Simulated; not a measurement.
# N on the 1x1 (101) surface of tetragonal HfO2 (a metastable polymorph) (cut with top plane O), one in a 1x1 cell, started at the site 'top Hf'

Host crystal: tetragonal HfO2, with a band gap (PBE, scalar-relativistic without spin-orbit coupling).

Level of theory: PBE (plane waves to 420 eV, PAW).

Set-up: 19 atoms, 7.6 Å thick at the start under the adsorbate (thin: gaps and levels are the slab's own); mesh 6x3x1; 0.01 eV smearing; dipole correction on; 8 atoms held, the rest relaxed; start symmetry kept, larger cells not searched; spin-polarised, ending with about 3.0 μB a cell; orders that need a larger cell were not tried, no spin-orbit, no U, no dispersion correction. At the end its nearest host atom is Hf, but at 2.63 Å, longer than a usual Hf–N bond, and the cell has the moment of a free N atom (three unpaired electrons): the atom is only weakly held, and the large positive adsorption energy mostly reflects the cost of breaking the N2 bond. In PBE this state lies 1.56 eV over the lowest of the starts that converged ('top O', where the adsorbate paired with a surface O atom).

adsorption energy against ½ N2(g): 501 kJ/mol
change of the step from the bottom to the top vacuum level, against the clean slab: 0.053 eV
energy released by relaxation: 0.054 eV
height of the binding atom over the mean of the host atoms within 0.3 Å of the top one: 1.953 Å
magnetic moment of the cell: 3.00 μB
nearest host atoms of the binding atom: Hf at 2.63 Å, O at 2.80 Å, O at 2.85 Å
largest move of a host atom: 0.09 Å
caution: the clean host was not checked against rearrangement in a larger or rattled cell
cost: roughly 9 core-minutes

A negative adsorption energy means that the adsorbate is more stable on the surface than in its reference.
